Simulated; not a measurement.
Here is the system:

```yaml
crystal:
  lattice:
    - [4.81861, 0.00000, 0.00000]
    - [2.40930, 4.17303, 0.00000]
    - [2.40930, -1.39101, 3.97172]
  atoms:
    - { symbol: Rb, position: [0.00000, 0.00000, 0.00000] }
    - { symbol: Br, position: [0.00000, 0.50000, 0.50000] }
```

No spin polarisation.

Calculations: plane-wave PAW DFT at the PBEsol level (unnamed code 420 eV), scalar-relativistic without spin-orbit coupling. Γ-centred 8×8×8 mesh, Fermi–Dirac width 0.05 eV.

**Question.** What gap character does the calculation give?

**Answer.** Direct at Γ.

**Question.** Predict the mean in-plane stress (compression positive).

**Answer.** +0.1 GPa.

The cells carry an imposed strain or load. No phonon test of stability was made. The cell was made from RbBr in the rock salt structure (space group Fm-3m, No. 225) by this change: biaxial strain −0.42 %, plane normal [111], relaxed out of plane.
